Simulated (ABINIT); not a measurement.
ABINIT run on SrIn2 (P6_3/mmc, 6 atoms in the cell): self-consistent single point.

Level of theory: PBEsol, norm-conserving pseudopotentials (PseudoDojo nc-sr-04 PBEsol standard) (plane waves; ABINIT).

```
SrIn2
1.0
    5.04445     0.00000     0.00000
   -2.52223     4.36862     0.00000
    0.00000     0.00000     8.11531
Sr In
2 4
Direct
  0.00000   0.00000   0.75000
  0.00000   0.00000   0.25000
  0.33333   0.66667   0.95349
  0.66667   0.33333   0.04651
  0.66667   0.33333   0.45349
  0.33333   0.66667   0.54651
```

Reference input (self-consistent single point, DFT, PBEsol, plane waves, norm-conserving pseudopotentials (PseudoDojo nc-sr-04 PBEsol standard)): pseudos = [Sr.upf, In.upf]; ecut = 35 Ha; occopt = 7; tsmear = 0.1 eV; ngkpt = 4 4 3; nshiftk = 1; shiftk = 0 0 0; potentials = PseudoDojo nc-sr-04 PBEsol standard; nband = 46; kptopt = 1; nstep = 100; toldfe = 1e-09 Ha. This run's input differs from it in these lines:

```diff
@@ -22,3 +22,3 @@
 occopt 7
-tsmear 0.1 eV
+tsmear 0.05 eV
 nband 46
```

Log, with long lists cut:

```
--- !BeginCycle
solver: {iscf: 7, nstep: 100, nline: 4, wfoptalg: 0, }
tolerances: {toldfe: 1.00E-09, }
...

     iter   Etot(hartree)      deltaE(h)  residm     vres2
 ETOT  1  -329.78315936296    -3.298E+02 5.612E-01 2.315E+03
 ETOT  2  -333.34045284101    -3.557E+00 8.270E-02 2.491E+03
 ETOT  3  -333.64124712629    -3.008E-01 6.521E-03 4.875E+02
 ETOT  4  -333.67575729515    -3.451E-02 6.317E-03 1.910E+02
 ETOT  5  -333.69564624669    -1.989E-02 3.176E-03 2.172E+01
   [... 3 lines left out ...]
 ETOT  9  -333.69808778799    -3.774E-08 6.165E-04 1.698E-05
 ETOT 10  -333.69808779129    -3.307E-09 5.851E-04 1.412E-06
 ETOT 11  -333.69808779153    -2.356E-10 2.692E-04 7.331E-09
 ETOT 12  -333.69808779151     1.984E-11 4.331E-04 1.845E-09
 At SCF step   12, etot is converged :
  for the second time, diff in etot=  1.984E-11 < toldfe=  1.000E-09

 Cartesian components of stress tensor (hartree/bohr^3)
  sigma(1 1)=  3.84330660E-05  sigma(3 2)=  0.00000000E+00
  sigma(2 2)=  3.84330661E-05  sigma(3 1)=  0.00000000E+00
  sigma(3 3)=  7.12507668E-05  sigma(2 1)= -6.07354118E-15

 ----iterations are completed or convergence reached----

 reduced coordinates (array xred) for    6 atoms
       0.000000000000      0.000000000000      0.750000002187
       0.000000000000      0.000000000000      0.250000002187
       0.333333333333      0.666666666667      0.953490003077
       0.666666666667      0.333333333333      0.046510001297
       0.666666666667      0.333333333333      0.453490003077
       0.333333333333      0.666666666667      0.546510001297
   [... lines left out ...]
 Fermi (or HOMO) energy (eV) =   6.43820   Average Vxc (eV)=  -9.92468
   [... lines left out ...]
total_energy        : -3.33698087791511E+02
total_energy_eV     : -9.08038676024278E+03
band_energy         : -1.91542308230049E+01
...

-Cartesian components of stress tensor (GPa)         [Pressure= -1.4526E+00 GPa]
- sigma(1 1)=  1.13073965E+00  sigma(3 2)=  0.00000000E+00
- sigma(2 2)=  1.13073965E+00  sigma(3 1)=  0.00000000E+00
- sigma(3 3)=  2.09626958E+00  sigma(2 1)= -1.78689721E-10

 Calculation completed.
```

The run converged in 12 iterations. Against the reference run the free energy is nearly the same (within 1 meV/atom), the pressure hardly changes (-1.43 to -1.45 GPa) and the largest force goes from 0.030 to 0.024 eV/Å.

The starting cell comes from a database of computed structures (which also holds hypothetical and non-ambient phases and stackings), without a prior relaxation at this level.

Cost on one core of a shared machine: roughly 3 min.
